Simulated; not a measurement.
**Effect of biaxial strain −0.44 %, plane normal [110], relaxed out of plane on GaN**

The reference is GaN in the zinc blende structure (space group F-43m, No. 216; a = 4.549 Å). Axes: x, y, z lie along the cube axes.

Now apply this change: biaxial strain −0.44 %, plane normal [110], relaxed out of plane (Cartesian); in-plane vectors clamped, the third vector and the atoms free.

Calculations: PBE (PAW, scalar-relativistic without spin-orbit coupling), earlier PAW set. k-mesh 12×12×12 (Γ-centred); smearing 0.05 eV (Fermi–Dirac).

```csv
quantity,base,changed,shift
volume per atom,11.77 Å³,11.69 Å³,-0.08 Å³
space group,F-43m (No. 216),Imm2 (No. 44),–
shortest interatomic distance,1.970 Å,1.964 Å,-0.006 Å
energy relative to the base (free energy F),0 meV/atom,+0.6 meV/atom,+0.6 meV/atom
"pressure (mean of the normal stresses, compression positive)",0.01 GPa,1.13 GPa,+1.12 GPa
band gap,1.54 eV,1.57 eV,+0.024 eV
gap character,direct at Γ,direct at Γ,–
electron mass,0.14 mₑ (at Γ),0.14 mₑ (at Γ),–
"valence-band top at Γ (three highest levels, from the VBM)","0.00, 0.00, 0.00 eV","0.00, -0.01, -0.04 eV",–
out-of-plane strain,–,+0.24 %,–
mean in-plane stress (compression positive),–,+1.7 GPa,–
```

Final structure (turned so that z lies along the plane normal):

```
CELL_PARAMETERS angstrom
      3.20233     0.00000     0.00000
      0.00000     4.52878     0.00000
      1.60116     2.26439     1.61210
ATOMIC_POSITIONS crystal
  N  0.50000 0.25048 0.00000
  Ga 0.00000 0.99952 0.00000
```

Masses are band curvatures over ±0.01 Å⁻¹ around the edge. No phonon test of stability was made. This is not the structure that GaN has at room temperature and ambient pressure. k-point labels follow each cell's own Brillouin zone.
